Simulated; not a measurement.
Start of a relaxation of (Sc,Y)Si alloy cell Sc7YSi8 (CrB type start), prepared with a machine-learned potential:

```
CELL_PARAMETERS angstrom
     -6.02526    -5.04160     3.71717
      2.01060    -5.03858     7.44204
     -2.00556     5.04698     7.44635
ATOMIC_POSITIONS crystal
  Sc 0.17757 0.41022 0.87729
  Sc 0.18400 0.65437 0.12281
  Y  0.18047 0.90979 0.37739
  Sc 0.17679 0.16196 0.62719
  Sc 0.67599 0.28875 0.24864
  Sc 0.67499 0.53325 0.50288
  Sc 0.67879 0.78409 0.75797
  Sc 0.67218 0.03947 0.99447
  Sc 0.32401 0.46125 0.50136
  Sc 0.32782 0.71053 0.75553
  Sc 0.32121 0.96591 0.99203
  Sc 0.32501 0.21675 0.24712
  Sc 0.82243 0.33978 0.87271
  Sc 0.82321 0.58804 0.12281
  Y  0.81953 0.84021 0.37261
  Sc 0.81600 0.09563 0.62719
  Si 0.04053 0.23918 0.11564
  Si 0.04500 0.48063 0.37026
  Si 0.04003 0.73081 0.62892
  Si 0.04018 0.98693 0.86339
  Si 0.53430 0.11633 0.49552
  Si 0.53861 0.36312 0.74426
  Si 0.54282 0.60993 0.99352
  Si 0.53524 0.86261 0.23720
  Si 0.46570 0.63367 0.25448
  Si 0.46476 0.88739 0.51280
  Si 0.45718 0.14007 0.75648
  Si 0.46139 0.38688 0.00574
  Si 0.95947 0.51082 0.63436
  Si 0.95982 0.76307 0.88661
  Si 0.95997 0.01919 0.12108
  Si 0.95500 0.26937 0.37973
```

These are PBE (plane waves to 420 eV, PAW) values and carry that method's errors. Spin–orbit coupling is left out. Its k-point mesh 4×4×3, Fermi–Dirac width 0.05 eV.

Held fixed: nothing of the cell; free forces relaxed under 0.03 eV/Å.

### Question
What does it relax into, and how much energy is released?

### Answer
The energy falls by 0.261 eV, and the end has space group P-1.

```
CELL_PARAMETERS angstrom
     -6.04996    -5.00420     3.69504
      2.01590    -5.00478     7.38810
     -2.01388     4.99321     7.37971
ATOMIC_POSITIONS crystal
  Sc 0.18089 0.41322 0.87342
  Sc 0.18300 0.66194 0.12015
  Y  0.17873 0.91107 0.37491
  Sc 0.18027 0.16396 0.62110
  Sc 0.68174 0.28819 0.24477
  Sc 0.67847 0.53915 0.49716
  Sc 0.68094 0.78815 0.75022
  Sc 0.67891 0.03979 0.99382
  Sc 0.31826 0.46181 0.50523
  Sc 0.32109 0.71021 0.75618
  Sc 0.31906 0.96185 0.99978
  Sc 0.32153 0.21085 0.25284
  Sc 0.81911 0.33678 0.87658
  Sc 0.81973 0.58604 0.12890
  Y  0.82127 0.83893 0.37509
  Sc 0.81700 0.08806 0.62985
  Si 0.04004 0.24161 0.11396
  Si 0.04489 0.48323 0.36688
  Si 0.03975 0.73126 0.62858
  Si 0.04179 0.98882 0.86122
  Si 0.53626 0.11848 0.49314
  Si 0.53983 0.36360 0.74170
  Si 0.54228 0.61183 0.99109
  Si 0.53797 0.86241 0.23862
  Si 0.46374 0.63152 0.25686
  Si 0.46203 0.88759 0.51138
  Si 0.45772 0.13817 0.75891
  Si 0.46017 0.38640 0.00830
  Si 0.95996 0.50839 0.63604
  Si 0.95821 0.76118 0.88878
  Si 0.96025 0.01874 0.12142
  Si 0.95511 0.26677 0.38312
```
